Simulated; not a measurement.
Start from MoSi$_{2}$ (space group I4/mmm, No. 139; a = 3.217 Å, c = 7.873 Å).

Method: PBE (plane waves to 420 eV, PAW, scalar-relativistic without spin-orbit coupling).

One change was made to it. Results:

| quantity | base | after |
|---|---|---|
| shortest interatomic distance | 2.596 Å | 2.460 Å |
| c/a ratio | 2.447 | 2.286 |
| density | 6.20 g/cm³ | 10.04 g/cm³ |

Question: Name the change that was made.
(A) Mo → Nb
(B) Mo → Os
(C) Mo → Bi
(D) Si → Pb

Answer: B, Mo → Os. For comparison, the shortest interatomic distance in the other runs: Mo → Nb gives 2.684 Å; Mo → Bi gives 2.450 Å; Si → Pb gives 3.022 Å.

A substituted structure can be a hypothetical phase: it was relaxed in the symmetry of its start and not tested for stability. Run without spin polarisation: OsSi2, NbSi2 (odd electron count), BiSi2 (odd electron count) and MoPb2.

The program is a code for electronic structure.
